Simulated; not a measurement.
# Response to strain in Ca2FeH6

Base system: Ca$_{2}$FeH$_{6}$ (space group Fm-3m, No. 225; a = 6.929 Å; non-magnetic; a cell from a computed database, its experimental status unchecked). Axes: x, y, z lie along the cube axes.

Strains are applied to the cell and any free atomic positions relax; under biaxial strain the out-of-plane vector relaxes too.

Calculations: PBEsol (PAW; 420 eV plane waves; no SOC).

Notes on the quantities. pressure: mean of the normal stresses, compression positive.

```tsv
change	band gap	gap character	volume per atom	pressure	smallest direct gap
base	1.36 eV	indirect, W → X	9.24 Å³	-0.01 GPa	1.37 eV
biaxial strain +2.60 %, plane normal [001], relaxed out of plane	1.29 eV	indirect, M → X	9.64 Å³	-2.47 GPa	1.31 eV
biaxial strain −3.38 %, plane normal [110], relaxed out of plane	1.36 eV	indirect, X → T	8.80 Å³	3.46 GPa	1.38 eV
isotropic strain +0.66 %	1.35 eV	indirect, W → X	9.43 Å³	-1.23 GPa	1.35 eV
uniaxial strain ε_xx = −0.45 %	1.36 eV	indirect, R → X	9.20 Å³	0.26 GPa	1.37 eV
uniaxial strain ε_xx = +3.37 %	1.27 eV	indirect, P → M	9.55 Å³	-1.99 GPa	1.30 eV
uniaxial strain ε_yy = +0.86 %	1.34 eV	indirect, P → M	9.32 Å³	-0.56 GPa	1.35 eV
tensor shear ε_yz = −3.10 %	1.35 eV	indirect, W → X	9.23 Å³	0.16 GPa	1.36 eV
```

No phonon test of stability was made. Starting moments died away, wholly or in part, for the base; another magnetic solution may exist. The final runs are not spin-polarised. k-point labels follow each cell's own Brillouin zone.
